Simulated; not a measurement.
Defect migration in RbAlF4 (P4/mbm): F vacancy, charge state +1. These are PBE, PAW (plane waves to 420 eV) values and carry that method's errors.

Settings: 96 host sites, the relaxed PBE lattice, the Γ point alone, smearing 0.01 eV, spin-restricted, no image-charge correction. Static, classical nuclei. The charge state is imposed; whether it is stable for some Fermi level was not computed. Forms of the defect that were not tried may lie lower. The start lies 0.081 eV above the lowest site run (PBE).

Barriers: single points on a 2×2×2 k-point mesh shifted by half a step at the bands' geometries.

The step: a nearby F atom hops onto the vacant site (strongly reconstructed ends). Atoms about the jump, Cartesian Å from the middle of the jump, before and after:

```tsv
atom	x0	y0	z0	x1	y1	z1
F1	-1.32	0.18	0.10	1.32	-0.18	-0.10
Al2	0.09	1.36	0.12	0.27	1.33	-0.09
F3	0.15	1.25	1.85	-0.50	0.72	1.33
F4	0.70	0.59	-1.30	0.16	1.27	-1.81
F5	-0.93	-2.45	0.01	-1.01	-2.51	0.14
Al6	-2.43	-1.35	0.04	-2.53	-1.47	0.10
F7	-2.43	-1.36	1.82	-2.49	-1.35	1.82
F8	-2.41	-1.32	-1.74	-1.92	-0.73	-1.34
Al9	2.89	-1.44	-0.06	2.79	-1.36	-0.02
F10	1.60	2.40	0.13	1.64	2.36	0.32
F11	-0.94	2.72	-0.29	-0.91	2.74	-0.07
F12	1.71	-2.84	-0.01	1.63	-2.82	0.02
F13	2.15	-0.83	1.38	2.76	-1.32	1.75
F14	2.77	-1.40	-1.79	2.79	-1.39	-1.80
```

Task: Predict the transition state.

Result: 
| atom | x | y | z |
|---|---|---|---|
| F1 | 0.03 | -0.26 | 0.02 |
| Al2 | 0.23 | 1.45 | 0.02 |
| F3 | 0.23 | 1.49 | 1.80 |
| F4 | 0.21 | 1.47 | -1.77 |
| F5 | -1.04 | -2.66 | 0.01 |
| Al6 | -2.47 | -1.52 | 0.01 |
| F7 | -2.24 | -1.18 | 1.69 |
| F8 | -2.23 | -1.17 | -1.67 |
| Al9 | 2.84 | -1.49 | 0.02 |
| F10 | 1.82 | 2.25 | 0.00 |
| F11 | -1.08 | 2.64 | 0.02 |
| F12 | 1.67 | -2.91 | 0.04 |
| F13 | 2.50 | -1.18 | 1.69 |
| F14 | 2.50 | -1.22 | -1.65 |
It lies 0.50 eV above the start and 0.50 eV above the end. The check of the saddle point's order was inconclusive.
